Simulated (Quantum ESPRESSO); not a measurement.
**Sensitivity of a calculation on a (111) slab of Cr (cut from a parent of space group no. 229; 10 atoms in the cell) to its settings**

```yaml
crystal:
  lattice:
    - [4.26878, 0.00000, 0.00000]
    - [-2.13439, 3.69687, 0.00000]
    - [0.00000, 0.00000, 17.71340]
  atoms:
    - { symbol: Cr, position: [0.39286, 0.85714, 0.33066], spin: 3.0 }
    - { symbol: Cr, position: [0.72619, 0.52381, 0.28227], spin: 3.0 }
    - { symbol: Cr, position: [0.72619, 0.52381, 0.42742], spin: 3.0 }
    - { symbol: Cr, position: [0.05952, 0.19048, 0.37904], spin: 3.0 }
    - { symbol: Cr, position: [0.05952, 0.19048, 0.52419], spin: 3.0 }
    - { symbol: Cr, position: [0.39286, 0.85714, 0.47581], spin: 3.0 }
    - { symbol: Cr, position: [0.39286, 0.85714, 0.62096], spin: 3.0 }
    - { symbol: Cr, position: [0.72619, 0.52381, 0.57257], spin: 3.0 }
    - { symbol: Cr, position: [0.72619, 0.52381, 0.71773], spin: 3.0 }
    - { symbol: Cr, position: [0.05952, 0.19048, 0.66934], spin: 3.0 }
```
(The spins are starting values, not results.)

Base run A: Quantum ESPRESSO 7.5 with PBE, SSSP 1.1.2 efficiency (PBE) pseudopotentials, self-consistent single point.

Its settings: ecutwfc = 50 Ry; ecutrho = 400 Ry; occupations = smearing; smearing = marzari-vanderbilt; degauss = 0.0099958 Ry; nspin = 2; mixing_mode = local-TF; potentials = {Cr: cr_pbe_v1.5.uspp.F.UPF}; K_POINTS = automatic 5 5 1 0 0 0; conv_thr = 1e-10 Ry; mixing_beta = 0.3.

The starting cell comes from a database of computed structures (which also holds hypothetical and non-ambient phases and stackings), without a prior relaxation at this level. The slab is cut from that crystal, and its faces are unrelaxed. Its lattice was rescaled in the plane by a random factor within 2.5 % of one. The magnetic order is the one reached from the typed start; others were not searched systematically. In the base run, forces exceed 1 eV/Å.

ΔF is the free energy per atom less that of run A. A dash stands where there is no value to compare (another energy zero or no entropy term, no result, no spin, no clean gap, or a mesh too coarse for one). 

Run A gave: largest force (eV/Å) 1.147; size of the net moment (μB/atom) 0.30. The net moment is small because site moments cancel: from either face inwards the layers carry 2.98, −2.55, 1.79, −1.53 and 0.68 μB, so the parallel start ended in a mostly antiparallel order, with the two middle layers parallel.

Runs:
- B: nspin: 2 → default
- C: lattice scaled in the plane by 0.97; ecutwfc: 50 Ry → 30 Ry; ecutrho: 400 Ry → 240 Ry

Question: What does run B change against A?

Answer: The free energy goes up by 201 meV/atom, the largest force goes from 1.147 to 2.740 eV/Å and the net moment of 0.30 μB/atom is absent without spin.

Question: What does run C change against A?

Answer: The free energy goes up by 87.1 meV/atom, the largest force stays at 1.147 eV/Å and the size of the net moment stays at 0.30 μB/atom. The energy change mixes the strain with the smaller basis. The unchanged largest force and net moment are coincidences: the force on the outermost atoms falls from 0.78 to 0.55 eV/Å, and their moments from 2.98 to 2.78 μB.

| run | ΔF (meV/atom) | largest force (eV/Å) | size of the net moment (μB/atom) |
|---|---|---|---|
| A | 0.00 | 1.147 | 0.30 |
| B | 200.6 | 2.740 | – |
| C | 87.1 | 1.147 | 0.30 |
